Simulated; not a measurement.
A 95-atom cell of Si vacancy + Cl on the C site in 4H silicon carbide, charge +1, off equilibrium (a step of a relaxation). All values below come from PBE, PAW (plane waves to 420 eV). 2×2×2 shifted k-points, spin-polarised from a moment of 2 μB. The relaxation began from host sites, with small random moves.

```
95
Lattice="9.282 0.000 0.000 0.000 10.718 0.000 0.000 0.000 10.129" Properties=species:S:1:pos:R:3 pbc="T T T"
Si    -0.005    -0.027    10.080
Si    -0.007     1.770     2.221
Si    -0.005     3.589     7.600
Si     1.544     0.865     7.594
Si     1.760     2.797     5.158
Si     1.556     2.679    10.095
Si     1.543     4.478     2.522
C     -0.005    -0.021     1.874
C     -0.008    -0.005     7.125
Cl    -0.006     1.484     4.492
C     -0.005     3.570     9.497
C      1.554     0.895     9.503
C      1.555     2.687     1.885
C      1.542     2.686     6.982
C      1.538     4.468     4.430
Si    -0.005     5.375     5.076
Si    -0.005     5.363    10.125
Si    -0.005     7.151     2.532
Si    -0.006     8.926     7.579
Si     1.543     6.258     7.599
Si     1.534     8.042     5.066
Si     1.543     8.031    10.125
Si     1.557     9.807     2.538
C     -0.005     5.356     1.900
C     -0.005     5.361     6.964
C     -0.005     7.134     4.433
C     -0.005     8.903     9.497
C      1.544     6.243     9.500
C      1.540     8.030     1.887
C      1.543     8.031     6.961
C      1.671     9.737     4.378
Si     3.069    -0.023     5.080
Si     3.096    -0.006    10.124
Si     3.100     1.769     2.517
Si     3.109     3.589     7.616
Si     4.636     0.881     7.600
Si     4.634     2.688     5.075
Si     4.635     2.669    10.131
Si     4.636     4.466     2.531
C      3.092    -0.001     1.892
C      3.094    -0.003     6.965
C      3.104     1.779     4.429
C      3.099     3.578     9.508
C      4.635     0.894     9.499
C      4.635     2.679     1.899
C      4.633     2.675     6.966
C      4.637     4.457     4.438
Si     3.108     5.376     5.071
Si     3.091     5.366    10.131
Si     3.088     7.149     2.536
Si     3.086     8.927     7.595
Si     4.636     6.262     7.601
Si     4.636     8.041     5.063
Si     4.636     8.043    10.131
Si     4.635     9.822     2.541
C      3.091     5.356     1.900
C      3.091     5.358     6.965
C      3.093     7.132     4.438
C      3.088     8.929     9.501
C      4.636     6.254     9.504
C      4.636     8.037     1.901
C      4.636     8.039     6.961
C      4.635     9.833     4.441
Si     6.198    -0.021     5.077
Si     6.177    -0.005    10.124
Si     6.170     1.770     2.517
Si     6.163     3.586     7.614
Si     7.724     0.868     7.589
Si     7.514     2.793     5.156
Si     7.716     2.679    10.090
Si     7.729     4.478     2.522
C      6.179     0.000     1.891
C      6.175    -0.001     6.967
C      6.165     1.776     4.431
C      6.172     3.577     9.507
C      7.720     0.894     9.506
C      7.715     2.688     1.890
C      7.721     2.683     6.984
C      7.735     4.467     4.432
Si     6.164     5.375     5.073
Si     6.181     5.366    10.131
Si     6.184     7.149     2.535
Si     6.186     8.926     7.596
Si     7.727     6.258     7.598
Si     7.735     8.040     5.066
Si     7.730     8.030    10.124
Si     7.715     9.807     2.536
C      6.181     5.356     1.900
C      6.180     5.357     6.965
C      6.178     7.131     4.438
C      6.184     8.930     9.501
C      7.729     6.243     9.500
C      7.731     8.030     1.888
C      7.725     8.030     6.963
C      7.597     9.734     4.378
```

Which atoms (counted from 1) feel the largest forces, and how much energy is released by the end of this relaxation?


```tsv
atom	Fx	Fy	Fz	size (eV/Å)
Cl10	0.01	0.30	0.31	0.43
C8	0.01	-0.15	-0.22	0.27
```
Relaxation lowers the energy by 0.024 eV.
